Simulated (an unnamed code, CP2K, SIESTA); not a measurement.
Code comparison for ZnF2 (P4_2/mnm, 6 atoms in the cell)

Relaxation of cell and atoms.

```yaml
crystal:
  lattice:
    - [4.70000, 0.00000, 0.00000]
    - [0.00000, 4.70000, 0.00000]
    - [0.00000, 0.00000, 3.13000]
  atoms:
    - { symbol: Zn, position: [0.00000, 0.00000, 0.00000] }
    - { symbol: Zn, position: [0.50000, 0.50000, 0.50000] }
    - { symbol: F, position: [0.30300, 0.30300, 0.00000] }
    - { symbol: F, position: [0.80300, 0.19700, 0.50000] }
    - { symbol: F, position: [0.19700, 0.80300, 0.50000] }
    - { symbol: F, position: [0.69700, 0.69700, 0.00000] }
```

Shared settings, as the unnamed code writes them: kpoints.mp_grid.grid = 5 5 7; scf.occupations.method = fermi_dirac; scf.occupations.width = 0.01 eV. Potentials and cutoffs stand in the table.

```tsv
code	model	final volume (Å³/atom)	gap on the mesh (eV)	cutoff
SIESTA	GGA PBE, numerical atomic orbitals DZP, PseudoDojo PBE standard norm-conserving potentials (rewritten from UPF to PSML)	11.95	4.221	grid 300 Ry
unnamed code	PBE, default PAW files	12.19	3.526	420 eV
CP2K	PBE, GPW, DZVP-MOLOPT-SR-GTH basis, GTH-PBE potentials (GTH_POTENTIALS)	12.31	3.477	grid 600 Ry
```

Gaps are read on the mesh.

The spread over the programs that give each value: final volume within 0.36 Å³/atom; gap on the mesh within 0.744 eV.

SIESTA and CP2K use small atom-centred bases, whose incompleteness enters pressures, forces and empty levels differently from a plane-wave cutoff. The programs treat the finite-basis stress differently while the cell relaxes: the unnamed code adds an estimate of it.

The starting cell has typed, rounded lattice constants, without a prior relaxation at this level.

Keys are those of the unnamed code.
